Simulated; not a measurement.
Input:

```
BeTe
1.0
    0.00000     2.73644     2.73644
    2.83188    -0.09543     2.83188
    2.83188     2.83188    -0.09543
Te Be
1 1
Direct
  0.75383   0.74617   0.74617
  0.99617   0.00383   0.00383
```

No spin polarisation.

Level of theory: PBE, PAW, cutoff 420 eV, no spin-orbit coupling, earlier PAW set. k-mesh 10×10×10 (Γ-centred); smearing 0.05 eV (Fermi–Dirac).

What band gap does the calculation give?

1.54 eV.

What smallest direct gap does the calculation give?

2.89 eV.

Predict the stress (xx, yy, zz, yz, xz, xy; compression positive).

(-0.03, 0.27, 0.27, 3.36, 0.00, 0.00) GPa.

With Te present, leaving out spin-orbit coupling can change the band edges. The cells carry an imposed strain or load. No phonon test of stability was made. The cell was made from BeTe in the zinc blende structure (space group F-43m, No. 216) by this change: tensor shear ε_yz = −3.37 %.
